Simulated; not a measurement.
A structure of In-slab on WSe2 (a run towards one local minimum of the spacing) (WSe2 trigonal-prismatic (1H); facing atoms over hollows or bridges; layers strained to one cell) off equilibrium:

```yaml
crystal:
  lattice:
    - [3.28548, 0.00000, 0.00000]
    - [-1.64274, 2.84531, 0.00000]
    - [0.00000, 0.00000, 32.40100]
  atoms:
    - { symbol: Se, position: [0.66667, 0.33333, 0.27777] }
    - { symbol: W, position: [0.33333, 0.66667, 0.32962] }
    - { symbol: Se, position: [0.66667, 0.33333, 0.38147] }
    - { symbol: In, position: [0.00000, 0.00000, 0.47097] }
    - { symbol: In, position: [0.33333, 0.66667, 0.55472] }
    - { symbol: In, position: [0.66667, 0.33333, 0.63847] }
    - { symbol: In, position: [0.00000, 0.00000, 0.72222] }
```

Level of theory: PBE (plane waves to 420 eV, PAW). No spin–orbit coupling. Its k-point mesh 15×15×1, Fermi–Dirac width 0.05 eV. A dipole correction is on.

What forces act on the atoms (eV/Å, in the order given)?


```json
[
 {"atom": "Se1", "Fx": "0.000", "Fy": "0.000", "Fz": "-0.244"},
 {"atom": "W2", "Fx": "0.000", "Fy": "0.000", "Fz": "-0.172"},
 {"atom": "Se3", "Fx": "0.000", "Fy": "0.000", "Fz": "0.124"},
 {"atom": "In4", "Fx": "0.000", "Fy": "0.000", "Fz": "0.135"},
 {"atom": "In5", "Fx": "0.000", "Fy": "0.000", "Fz": "0.172"},
 {"atom": "In6", "Fx": "0.000", "Fy": "0.000", "Fz": "-0.103"},
 {"atom": "In7", "Fx": "0.000", "Fy": "0.000", "Fz": "0.088"}
]
```
